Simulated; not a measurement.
We consider CdIn₂O₄ (Fd-3m, No. 227, 14 atoms in the cell; start mp-19803), described by PBE-D3(BJ) (plane waves, PAW).

Settings: plane-wave cutoff 500 eV, 8×8×8 k mesh, Fermi–Dirac smearing 0.05 eV, scalar-relativistic PAW data made under PBE.

Cell (relaxed at this level):

```yaml
crystal:
  lattice:
    - [0.00000, 4.62787, 4.62787]
    - [4.62787, 0.00000, 4.62787]
    - [4.62787, 4.62787, 0.00000]
  atoms:
    - { symbol: Cd, position: [0.25000, 0.25000, 0.25000] }
    - { symbol: Cd, position: [0.00000, 0.00000, 0.00000] }
    - { symbol: In, position: [0.12500, 0.62500, 0.62500] }
    - { symbol: In, position: [0.62500, 0.62500, 0.12500] }
    - { symbol: In, position: [0.62500, 0.12500, 0.62500] }
    - { symbol: In, position: [0.62500, 0.62500, 0.62500] }
    - { symbol: O, position: [0.86224, 0.86224, 0.86224] }
    - { symbol: O, position: [0.83671, 0.38776, 0.38776] }
    - { symbol: O, position: [0.86224, 0.86224, 0.41329] }
    - { symbol: O, position: [0.38776, 0.83671, 0.38776] }
    - { symbol: O, position: [0.41329, 0.86224, 0.86224] }
    - { symbol: O, position: [0.38776, 0.38776, 0.38776] }
    - { symbol: O, position: [0.86224, 0.41329, 0.86224] }
    - { symbol: O, position: [0.38776, 0.38776, 0.83671] }
```

Question: Estimate the band gap that the calculation returns.

Answer: 
- band gap: 1.00 eV (on the SCF k mesh)

Note: the relaxation could not lower the start's symmetry, so the cell can be a saddle point above a distorted one.

Spin–orbit coupling is not included.

Static lattice: no zero-point or thermal effects.

A start named mp-… is a Materials Project structure, which need not be a measured phase.
